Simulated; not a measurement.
System: interstitial Li in chalcopyrite CuInS2 (charge state +1). These are PBE, PAW (plane waves to 420 eV) values and carry that method's errors.

Cell of 64 host sites held at the relaxed PBE lattice; one k-point at (0.250, 0.250, 0.250); Fermi-Dirac width 0.05 eV, spin-restricted; finite-size errors left in. Energies are static. PBE gaps are too small, and in this host the defect's levels may merge with the bands. The charge state is imposed; whether it is stable for some Fermi level was not computed. Sites that were not tried may lie lower.

Barriers: single points on a 2×2×2 k-point mesh shifted by half a step at the bands' geometries.

The step: one Li atom jumps by itself; the atom moves 2.63 Å along (0.30, -0.25, -0.13) of the unit cell; the moving atom starts with neighbours Cu at 2.76, Cu at 2.78, Cu at 2.79; In at 2.97, In at 2.98, In at 3.00; 2 S at 2.35, S at 2.45, S at 2.49 Å and ends with 2 Cu at 2.43; 2 In at 2.81; S at 2.39, 2 S at 2.73, S at 2.74, S at 2.77 Å.

Q: What migration barrier of this step does PBE, PAW give?

A: 0.58 eV forward and 0.32 eV backward. At the saddle the moving atom has neighbours Cu at 2.44; 2 In at 2.68; S at 2.30, S at 2.31, S at 2.51 Å. The saddle point's order was not checked.
